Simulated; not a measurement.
A thin film of rock salt NaCl is deposited stress-free at 500 K on a thick substrate of GaN in the zinc blende structure and cooled to 300 K. Take the in-plane direction as the cubic or basal-plane axis of each crystal, and these free lattice constants from quasi-harmonic lattice dynamics on PBEsol.

| crystal | a at 300 K (Å) | a at 500 K (Å) |
|---|---|---|
| NaCl | 5.68176 | 5.74796 |
| GaN | 4.51087 | 4.51534 |

 Spin-orbit coupling is not included.

Problem. What in-plane thermal strain does the film carry at 300 K, and is it tensile or compressive?

Solution. With logarithmic strains ln(a_hot/a_300): left free, the film would shrink by 1.158 % and the substrate by 0.099 %. The film is held to the substrate, so its strain is 1.059 %: tensile. Plastic relief and phase changes are ignored.

The PAW data sets were generated under PBE and serve the other functionals too.
